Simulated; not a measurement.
Base system: MoSe2 in the 2H-MoS2 type structure (space group P6_3/mmc, No. 194; layered, stacked along the Cartesian z axis).

```yaml
crystal:
  lattice:
    - [3.30492, 0.00000, 0.00000]
    - [-1.65246, 2.86214, 0.00000]
    - [0.00000, 0.00000, 13.09141]
  atoms:
    - { symbol: Mo, position: [0.33333, 0.66667, 0.25000] }
    - { symbol: Mo, position: [0.66667, 0.33333, 0.75000] }
    - { symbol: Se, position: [0.33333, 0.66667, 0.62343] }
    - { symbol: Se, position: [0.66667, 0.33333, 0.12343] }
    - { symbol: Se, position: [0.66667, 0.33333, 0.37657] }
    - { symbol: Se, position: [0.33333, 0.66667, 0.87657] }
```

Cartesian axes are those of the cell as printed.

Computed with r2SCAN+rVV10, no spin-orbit coupling, earlier PAW set.

For the base:

- Band gap = 0.98 eV
- Smallest direct gap = 1.49 eV
- Valence-band top at Γ = 0.00, -0.98, -1.03 eV

Modification: strain tensor (xx, yy, zz, yz, xz, xy) = (−0.41, −0.85, −0.51, +0.58, +1.64, −0.64) %, atoms relaxed at fixed cell.

Task: Estimate the effect on the stress, band gap, largest internal atomic displacement, smallest direct gap and valence-band top at Γ.

Result: The stress (xx, yy, zz, yz, xz, xy; compression positive) is (1.27, 1.98, 0.57, -0.15, -0.53, 0.93) GPa; the band gap falls by 0.02 eV to 0.96 eV; the largest internal atomic displacement amounts to 0.082 Å; the smallest direct gap rises by 0.17 eV (1.49 eV → 1.66 eV); the valence-band top at Γ (three highest levels, from the VBM) goes from 0.00, -0.98, -1.03 eV to 0.00, -0.96, -1.10 eV.

Stability against distortions was not tested.
